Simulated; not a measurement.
# Germanium (100): free slab of 10 atomic planes, H on every dangling bond of both faces

Calculation: HSE06, at the PBE geometry (plane waves to 420 eV, PAW).

Model: 24-atom slab, both faces 2x1 reconstructed into Ge dimers with one H on each dimer atom, 2x4x1 mesh, Fermi-Dirac 0.025 eV, dipole correction, single point; on the structure that PBE left under its start's symmetry; no spin, no spin-orbit, no U.

- gap of the slab on its k-mesh: 1.32 eV
- highest filled level below the top vacuum level: 4.95 eV
- cost: very roughly 40 core-minutes
